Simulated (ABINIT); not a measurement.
Worked example: self-consistent single point of Ag2O (Pn-3m, 6 atoms in the cell) in ABINIT.

Level of theory: PBE, PAW (JTH v2.0 PBE PAW) (plane waves; ABINIT 10.0.3).

```xyz
6
Lattice="4.7540 0.0000 0.0000 0.0000 4.7540 0.0000 0.0000 0.0000 4.7540" Properties=species:S:1:pos:R:3 pbc="T T T"
Ag     1.1885     1.1885     3.5655
Ag     1.1885     3.5655     1.1885
Ag     3.5655     3.5655     3.5655
Ag     3.5655     1.1885     1.1885
O      0.0000     0.0000     0.0000
O      2.3770     2.3770     2.3770
```

Reference input (self-consistent single point, DFT, PBE, plane waves, PAW (JTH v2.0 PBE PAW)): pseudos = [Ag.GGA_PBE-JTH.xml, O.GGA_PBE-JTH.xml]; ecut = 48 Ry; pawecutdg = 96 Ry; pawxcdev = 0; ixc = 11; occopt = 6; tsmear = 0.05 eV; ngkpt = 5 5 5; nshiftk = 1; shiftk = 0 0 0; potentials = JTH v2.0 PBE PAW; nband = 36. This run's input differs from it in these lines:

```diff
@@ -19,4 +19,4 @@
          0.5000000000    0.5000000000    0.5000000000
-ecut 48 Ry
-pawecutdg 96 Ry
+ecut 70 Ry
+pawecutdg 140 Ry
 pawovlp -1
```

Output, abridged:

```
--- !BeginCycle
solver: {iscf: 17, nstep: 50, nline: 4, wfoptalg: 10, }
tolerances: {tolvrs: 1.00E-11, }
...

     iter   Etot(hartree)      deltaE(h)  residm     nres2
 ETOT  1  -185.03784890389    -1.850E+02 1.025E-01 9.591E+01
 ETOT  2  -185.13774404548    -9.990E-02 5.610E-03 9.929E+01
 ETOT  3  -185.04921424178     8.853E-02 4.286E-03 3.048E+00
 ETOT  4  -185.04951662325    -3.024E-04 3.993E-04 1.279E-01
 ETOT  5  -185.04941746770     9.916E-05 2.340E-04 2.796E-02
   [... 6 lines left out ...]
 ETOT 12  -185.04941397960    -5.116E-12 4.819E-06 8.733E-10
 ETOT 13  -185.04941397960     2.842E-13 5.507E-06 3.352E-11
 ETOT 14  -185.04941397960     3.496E-12 2.309E-06 2.205E-11
 ETOT 15  -185.04941397961    -7.645E-12 3.778E-06 1.842E-12
 At SCF step   15       nres2   =  1.84E-12 < tolvrs=  1.00E-11 =>converged.

 Cartesian components of stress tensor (hartree/bohr^3)
  sigma(1 1)= -9.96811675E-05  sigma(3 2)=  0.00000000E+00
  sigma(2 2)= -9.96811675E-05  sigma(3 1)=  0.00000000E+00
  sigma(3 3)= -9.96811675E-05  sigma(2 1)=  0.00000000E+00

 ----iterations are completed or convergence reached----

 reduced coordinates (array xred) for    6 atoms
       0.250000000000      0.250000000000      0.750000000000
       0.250000000000      0.750000000000      0.250000000000
       0.750000000000      0.750000000000      0.750000000000
       0.750000000000      0.250000000000      0.250000000000
       0.000000000000      0.000000000000      0.000000000000
       0.500000000000      0.500000000000      0.500000000000
 cartesian forces (eV/Angstrom) at end:
   [... lines left out ...]
 Fermi (or HOMO) energy (hartree) =   0.05966   Average Vxc (hartree)=  -0.38452
 Fermi (or HOMO) energy (eV) =   1.62354   Average Vxc (eV)= -10.46321
   [... lines left out ...]
'-kT*entropy'       : -1.15635434363728E-05
total_energy        : -1.85049414208997E+02
total_energy_eV     : -5.03545064310917E+03
...

-Cartesian components of stress tensor (GPa)         [Pressure=  2.9327E+00 GPa]
- sigma(1 1)= -2.93272071E+00  sigma(3 2)=  0.00000000E+00
- sigma(2 2)= -2.93272071E+00  sigma(3 1)=  0.00000000E+00
- sigma(3 3)= -2.93272071E+00  sigma(2 1)=  0.00000000E+00

 Calculation completed.
```

The run converged in 15 iterations. Against the reference run the free energy goes down by 11.5 meV/atom and the pressure hardly changes (2.86 to 2.93 GPa).

The starting cell comes from a database of computed structures (which also holds hypothetical and non-ambient phases and stackings), without a prior relaxation at this level. The run gives no clean gap (levels at the Fermi energy touch, overlap or are partly filled at this smearing), which alone does not show that the compound is a metal.

Cost on one core of a shared machine: roughly 2 min.
